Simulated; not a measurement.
Here is the system:

```
CELL_PARAMETERS angstrom
      5.11811     0.00000     0.00000
      0.00000     5.11811     0.00000
      2.55905    -2.55905     3.80355
ATOMIC_POSITIONS crystal
  K  0.75000 0.75000 0.50000
  K  0.25000 0.25000 0.50000
  S  0.00000 0.00000 0.00000
```

No spin polarisation.

All numbers come from PBE, scalar-relativistic without spin-orbit coupling. Settings: 8×8×8 k-points, 0.05 eV Fermi–Dirac smearing.

### Question
Predict the smallest direct gap.

### Answer
2.62 eV.

### Question
What is the computed electron mass?

### Answer
0.36 mₑ (at Γ).

### Question
What is the computed band gap?

### Answer
2.38 eV.

### Question
What gap character does the calculation give?

### Answer
Indirect, M → Γ.

The cells carry an imposed strain or load. Masses are band curvatures over ±0.01 Å⁻¹ around the edge. Whether these cells are dynamically stable was not tested. The cell was made from K₂S in the anti-fluorite structure (space group Fm-3m, No. 225) by this change: biaxial strain −3.00 %, plane normal [001], relaxed out of plane.
